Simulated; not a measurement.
A periodic model of liquid or glassy (it is in mid-quench) Si₂₄O₃₆N₈: The frame is taken from the quench, at a set temperature of 1485 K (mean kinetic temperature of the ramp that ends there 1676 K), run with the CHGNet potential and a short-range wall. O and N atoms were pushed apart under 1.9 Å during the dynamics, to hinder bonds among them. The volume is set by the preparation, not predicted. It is a model cell: composition and starting density were chosen by hand, and all elements were melted together. The stretch lasted under a few ps.

```xyz
68
Lattice="9.8607 0.0000 0.0000 0.0000 9.8607 0.0000 0.0000 0.0000 9.8607" Properties=species:S:1:pos:R:3 pbc="T T T"
Si     3.6091     4.1908     9.5588
Si     1.8656     7.9180     1.0567
Si     1.5165     8.6157     7.6801
Si     4.4889     6.2421     4.7452
Si     8.0259     5.2733     1.2502
Si     8.5001     6.3795     8.5468
Si     8.3343     8.8612     7.8932
Si     6.5109     4.2677     8.5605
Si     3.7384     7.9138     6.1483
Si     0.5189     2.2912     9.6561
Si     5.7253     9.4744     8.2683
Si     4.4598     8.5849     2.9353
Si     3.1956     1.7958     7.8747
Si     1.4481     5.5108     7.4689
Si     6.1577     6.7941     6.7839
Si     9.4358     0.0820     1.8645
Si     6.8170     8.4292     1.1209
Si     1.2415     4.8444     1.2507
Si     7.9878     1.7660     7.5306
Si     5.8954     3.6438     1.5989
Si     3.4583     3.9988     2.8864
Si     5.9724     1.5238     2.8136
Si     8.8942     1.6109     4.5520
Si     1.6841     3.0199     5.3403
O      4.8539     0.2208     2.5661
O      5.7191     7.6369     2.4700
O      6.0850     6.2121     5.2706
O      1.8833     8.6780     9.2744
O      9.5876     5.1620     2.1857
O      9.2461     7.9145     9.1599
O      2.0544     1.6923     9.1528
O      2.7081     9.1351     6.6774
O      9.4555     0.6362     3.4100
O      2.5474     1.8296     6.2797
O      1.7723     6.3518     1.2028
O      7.2293     1.5138     3.9098
O      8.3043     1.2473     6.0336
O      7.0323     4.6347     2.3027
O      0.0251     2.9937     4.8160
O      2.4768     5.2083     8.7931
O      0.6487     8.7280     1.8047
O      3.7248     6.3215     6.2046
O      7.0834     3.1053     7.4120
O      4.2207     5.3930     3.4553
O      5.8206     5.2923     7.5334
O      9.6276     5.5068     7.7438
O      7.5874     6.9659     1.0763
O      1.8496     4.2868     6.2220
O      0.0239     9.2353     7.0944
O      5.7753     8.9222     9.8223
O      9.1609     1.9542     8.5582
O      2.4483     3.3484     3.9252
O      0.6180     4.0226     0.0236
O      4.4514     0.7054     8.1794
O      7.9825     9.5676     1.2457
O      1.4893     7.0668     6.9573
O      3.0740     8.2808     1.9224
O      3.9303     3.2336     8.2625
O      6.6331     1.9687     1.1741
O      0.2152     1.3714     0.9958
N      7.6164     7.3499     7.5114
N      7.7889     4.9858     9.5446
N      5.3482     4.3517     0.0192
N      5.1776     8.2179     7.1226
N      7.1483     0.2007     7.8578
N      4.0711     7.9003     4.4142
N      2.8521     4.1489     1.3134
N      4.8667     2.8971     2.7287
```

All values below come from PBE, scalar-relativistic without spin-orbit coupling (plane waves to 420 eV, PAW). Sampling: the zone centre alone; Fermi-Dirac width 0.1 eV; no spin polarisation.

Question: What static pressure (without the ions' kinetic part) does the frame have on this sampling and cutoff?

Answer: -2.59 GPa

Question: Which atoms bear the largest forces, and how large is the r.m.s. force component?

Answer: Si11 (6.64 eV/Å along [-0.98, -0.18, -0.01]), Si5 (6.40 eV/Å along [0.43, 0.72, 0.55]), O48 (5.88 eV/Å along [-0.19, 0.75, 0.63]), Si9 (5.68 eV/Å along [0.01, 0.99, 0.13]), Si7 (5.53 eV/Å along [0.90, -0.43, -0.01]), O57 (5.21 eV/Å along [0.86, 0.29, 0.42]), N65 (4.98 eV/Å along [0.88, 0.48, 0.02]), N62 (4.95 eV/Å along [0.14, -0.01, -0.99]). The r.m.s. component is 1.75 eV/Å.
